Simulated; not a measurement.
The reference is Ba in the bcc (W type) structure (space group Im-3m, No. 229; a = 5.0200 Å).

The other end (x = 1) is Be in the bcc (W type) structure (space group Im-3m, No. 229; a model cell, its experimental status unchecked): 7.81 Å³/atom, gap zero; this end may not be an ambient phase.

Method: DFT with PBE, PAW potentials and a 420 eV plane-wave cutoff, no SOC.

For the base:

The shortest interatomic distance comes out as 4.347 Å.

The change: Be replaces 50.0 % of the Ba, ordered in a cell of 4 atoms (starting symmetry Imma) and fully relaxed.

Starting cell:

```xyz
4
Lattice="0.0000 0.0000 -4.1421 -4.1421 4.1421 0.0000 6.2132 2.0711 2.0711" Properties=species:S:1:pos:R:3 pbc="T T T"
Be     0.0000     0.0000     0.0000
Ba     4.1421     4.1421     0.0000
Be     0.0000     4.1421     0.0000
Ba     2.0711     2.0711    -2.0711
```

Task: Estimate the effect on the mixing energy.

Result: The mixing energy amounts to +0.39 eV/atom (to 0.01 eV only: unlike meshes or grids) (against an end that may be hypothetical).

Task: What does the calculation give for the shortest interatomic distance after the change?

Result: The shortest interatomic distance falls by 2.2177 Å to 2.130 Å. It is now between two Be atoms, where in the base it was between two Ba atoms.

These are small ordered cells, not random alloys; other orderings at the same x differ. Stability against distortions was not tested. Under x(Be) = 0.5, 4 atoms, Imma the cell changed shape so far that it is another structure. Bcc is not the structure that Be has at room temperature and ambient pressure.
